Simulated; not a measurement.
Surface energy of the (221) surface of rock-salt CaO in its 1x1 cell (cut with top plane Ca + O, bottom plane Ca + O), outermost plane spacing 0.81 Å in the ideal cut, worked from total energies, which count from the potentials' own zero.

Method: PBE (plane waves to 420 eV, PAW).

Slab: 30 atoms, Ca15O15, 11.3 Å thick at the start; k 8x3x1, smearing 0.025 eV, dipole-corrected; all atoms relaxed; start symmetry kept, larger cells not searched; no spin, no spin-orbit, no U.

| quantity | value |
|---|---|
| slab, Ca15O15 | -35807.5052 eV |
| bulk cell, CaO, on the slab's in-plane mesh | -2387.7228 eV |
| area of one face | 35.011 Å² |

Question: What surface energy follows, as the mean over the slab's two faces?

Answer: the slab holds N = 15 bulk cells, so E(slab) − N·E(bulk) = 8.337 eV. Divided by 2A = 70.02 Å² this is 119.1 meV/Å², and with 1 eV/Å² = 16.02 J/m², γ = 1.91 J/m².
